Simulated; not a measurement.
A computed series for ZnGeP2: response to strain

Consider ZnGeP2 in the chalcopyrite structure (space group I-42d, No. 122; a = 5.500 Å, c = 10.845 Å).

Strains are applied to the cell and any free atomic positions relax.

All numbers come from PBE (PAW; 420 eV plane waves; no spin-orbit coupling).

Candidates:
(a) isotropic strain +2.25 %
(b) isotropic strain +1.50 %
(c) isotropic strain +0.75 %

Notes on the quantities. energy relative to the base: free energy F.

Q: Order them by energy relative to the base, lowest first.

A: (c) isotropic strain +0.75 % (+2.3 meV/atom), (b) isotropic strain +1.50 % (+9.1 meV/atom), (a) isotropic strain +2.25 % (+20 meV/atom)

Whether these cells are dynamically stable was not tested.
